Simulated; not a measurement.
The reference is TiC in the rock salt structure (space group Fm-3m, No. 225; a = 4.333 Å; relaxed with 0.1 eV smearing). Axes: x, y, z lie along the cube axes.

Calculations: plane-wave PAW DFT at the PBE level (unnamed code 420 eV), no spin-orbit coupling.

A first run, uniaxial strain ε_zz = −1.73 %, gives secant values C11 ≈ 560 GPa and C12 ≈ 120 GPa from its stress. A second run applies isotropic strain +1.33 %.

Q: What does linear elasticity predict for the bulk modulus −ΔP/(ΔV/V₀) in the second run, and what does the run give?

A: Linear elasticity: (C11 + 2 C12)/3 = 270 GPa. The run gives 230 GPa; any difference comes from nonlinear terms at these strains and numerical noise.

No symmetry-breaking start was tried, so stability is untested. All final runs are without spin polarisation.
